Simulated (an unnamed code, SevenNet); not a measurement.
For antifluorite Li2Se, the machine-learned potential SevenNet-l3i5 (trained on PBE and PBE+U data) gives:

lattice parameter a: 6.062 Å
elastic constant C11: 63.5 GPa
elastic constant C44: 24.1 GPa
Voigt–Reuss–Hill shear modulus: 23.5 GPa

Q: What does r²SCAN in the unnamed code (plane waves, PAW) give for the same quantities?

A: 
- lattice constant a: 5.985 Å (drops by 1.3 %)
- elastic constant C11: 70.5 GPa (increases by 11 %)
- elastic constant C44: 29.9 GPa (increases by 24 %)
- Voigt–Reuss–Hill shear modulus: 28.5 GPa (rises by 21 %)

For comparison: lattice constant a 6.002 Å (measured, temperature not stated, not corrected to a static lattice; as tabulated in Syrotyuk et al. (2015), arXiv:1510.06546).

Changes are worked out from the printed values.

Unless a cell is named, each level is at its own relaxed cell (SevenNet-l3i5 18.56, r²SCAN 17.87 Å³/atom).

The unnamed code's density-functional and Hartree–Fock values are scalar-relativistic unless marked +SOC, with PAW data made under PBE.

The unnamed code is a first-principles code.
